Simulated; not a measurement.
**GaCuSe2: carrier doping**

Consider GaCuSe2 in the chalcopyrite structure (space group I-42d, No. 122).

Space group I-42d (No. 122); a = 5.608 Å, b = 5.608 Å, c = 11.098 Å, α = 90.00°, β = 90.00°, γ = 90.00°

```tsv
atom	site	symmetry	x	y	z
Cu	4a	-4..	0.0000	0.0000	0.0000
Ga	4b	-4..	0.0000	0.0000	0.5000
Se	8d	.2.	0.2500	0.2537	0.3750
```
(The calculation used a cell of 8 atoms; values per cell refer to that cell.)

Carriers are added at fixed cell with a uniform background; the Fermi–Dirac width is that of 300 K.

Level of theory: r2SCAN, PAW, cutoff 500 eV, scalar-relativistic without spin-orbit coupling.

Notes on the quantities. Fermi level from band edge: Fermi level relative to the doped band's edge (positive inside the band; to 0.05 eV).

```json
[
 {"change": "undoped", "gap between the host's bands": "0.57 eV", "Fermi level from band edge": "–", "largest internal atomic displacement": "–"},
 {"change": "electrons 2.0×10^21 cm⁻³", "gap between the host's bands": "0.51 eV", "Fermi level from band edge": "+1.10 eV", "largest internal atomic displacement": "0.017 Å"},
 {"change": "electrons 5.0×10^21 cm⁻³", "gap between the host's bands": "0.42 eV", "Fermi level from band edge": "+1.30 eV", "largest internal atomic displacement": "0.047 Å"},
 {"change": "electrons 7.0×10^21 cm⁻³", "gap between the host's bands": "0.35 eV", "Fermi level from band edge": "+1.40 eV", "largest internal atomic displacement": "0.067 Å"},
 {"change": "electrons 1.0×10^22 cm⁻³", "gap between the host's bands": "0.24 eV", "Fermi level from band edge": "+1.50 eV", "largest internal atomic displacement": "0.102 Å"},
 {"change": "holes 2.0×10^21 cm⁻³", "gap between the host's bands": "0.67 eV", "Fermi level from band edge": "+0.30 eV", "largest internal atomic displacement": "–"},
 {"change": "holes 5.0×10^21 cm⁻³", "gap between the host's bands": "0.81 eV", "Fermi level from band edge": "+0.45 eV", "largest internal atomic displacement": "0.020 Å"},
 {"change": "holes 7.0×10^21 cm⁻³", "gap between the host's bands": "0.89 eV", "Fermi level from band edge": "+0.55 eV", "largest internal atomic displacement": "0.027 Å"},
 {"change": "holes 1.0×10^22 cm⁻³", "gap between the host's bands": "1.01 eV", "Fermi level from band edge": "+0.65 eV", "largest internal atomic displacement": "0.036 Å"}
]
```

Carriers are added with a uniform compensating background; total energy and stress of such cells depend on the potential's zero and are not compared; many-body gap narrowing is missing at this level. Stability against distortions was not tested. All final runs are without spin polarisation.
